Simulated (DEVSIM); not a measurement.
Device: W/ZrO2/SiO2/p-Si capacitor, at 300 K.

Layer 1 from the left is ZrO2, thickness (nm) 16.0. Layer 2 from the left is SiO2, thickness (nm) 0.530. Layer 3 from the left is Si, thickness (nm) 17000, Na (cm⁻³) 1.2e15.

Metal gate on the left, work function 4.6 eV. Fixed charge at the semiconductor interface -4.4e10 cm⁻² (in units of +e); no interface traps.

This is a model device: material constants are rounded textbook-type values typed into the input, and sizes, dopings and lifetimes were drawn at random. Values at 300 K.

ZrO2: gap (eV) 5.7, affinity (eV) 2.6, permittivity 25. SiO2: gap (eV) 9, affinity (eV) 0.9, permittivity 3.9. Si: gap (eV) 1.124, affinity (eV) 4.05, permittivity 11.7, Nc (cm⁻³) 2.86e19, Nv (cm⁻³) 3.1e19.

DEVSIM, 1D Poisson equation in equilibrium, Boltzmann statistics, complete ionisation; no quantum confinement or tunnelling. Metal contacts follow the ideal Schottky-Mott rule: no Fermi-level pinning, no interface dipoles.

What does the simulation give for the flat-band voltage, the minimum of the low-frequency capacitance, the threshold voltage (band bending 2φF)?

flat-band voltage -0.31 V; minimum of the low-frequency capacitance 0.0146 μF/cm²; threshold voltage (band bending 2φF) 0.31 V.
